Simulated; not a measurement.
```
CELL_PARAMETERS angstrom
      5.39603     0.00000     0.00000
      0.00000    10.57533     0.00000
      0.00000     0.00000     5.37464
ATOMIC_POSITIONS crystal
  Ce 0.50482 0.37982 0.30930
  Zr 0.53858 0.86196 0.24711
  Ce 0.99518 0.37982 0.80930
  Zr 0.96142 0.86196 0.74711
  Ce 0.49518 0.12018 0.80930
  Zr 0.46142 0.63804 0.74711
  Ce 0.00482 0.12018 0.30930
  Zr 0.03858 0.63804 0.24711
  O  0.82317 0.49035 0.13980
  O  0.79707 0.97643 0.02386
  O  0.67683 0.49035 0.63980
  O  0.70293 0.97643 0.52386
  O  0.17683 0.00965 0.63980
  O  0.20293 0.52357 0.52386
  O  0.32317 0.00965 0.13980
  O  0.29707 0.52357 0.02386
  O  0.26084 0.25738 0.55599
  O  0.28423 0.76425 0.49194
  O  0.23916 0.25738 0.05599
  O  0.21577 0.76425 0.99194
  O  0.73916 0.24262 0.05599
  O  0.71577 0.73575 0.99194
  O  0.76084 0.24262 0.55599
  O  0.78423 0.73575 0.49194
```

Values marked by level come from PBE (plane waves to 420 eV, PAW); HSE06 (plane waves to 420 eV, PAW). Geometries and values that name no level are of the first. Scalar-relativistic, without spin–orbit coupling; the runs are not spin-polarised; PBE gaps are too small against experiment; cerium has no Hubbard term. Its k-point mesh 4×2×4, Fermi–Dirac width 0.01 eV. HSE06 ran on meshes of its own (3×2×3); its edges and gaps are taken over the mesh and over extra points off it, mostly where PBE has its edges.

Q: Give the composition and order of this alloy cell, and its volume, bond lengths and gap.

A: A 24-atom cell of (Zr,Ce)O2 started in the polar orthorhombic (Pca2_1) structure, site fractions Zr 0.500, Ce 0.500, short-range order +0.50 among the nearest mixed sites of the first mixed sublattice (0 is random, a negative value favours unlike neighbours), space group Pca2_1 at the end, an ordered arrangement that its symmetry holds.
- volume per atom = 12.78 Å³
- Ce–O bonds (within 1.22 times the sum of covalent radii) = 2.366 Å on average, from 2.269 to 2.509 (32)
- O–Zr bonds (within 1.22 times the sum of covalent radii) = 2.199 Å on average, from 2.030 to 2.446 (28)
- check of the structure type = not passed: over a tenth of the atoms count other neighbours than the ideal type within 1.2 times their shortest bond (scaled by covalent radii), so no mixing enthalpy is given
- PBE gap over the mesh and listed points off it = 1.85 eV
- HSE06 gap (3×2×3 mesh) = 3.50 eV
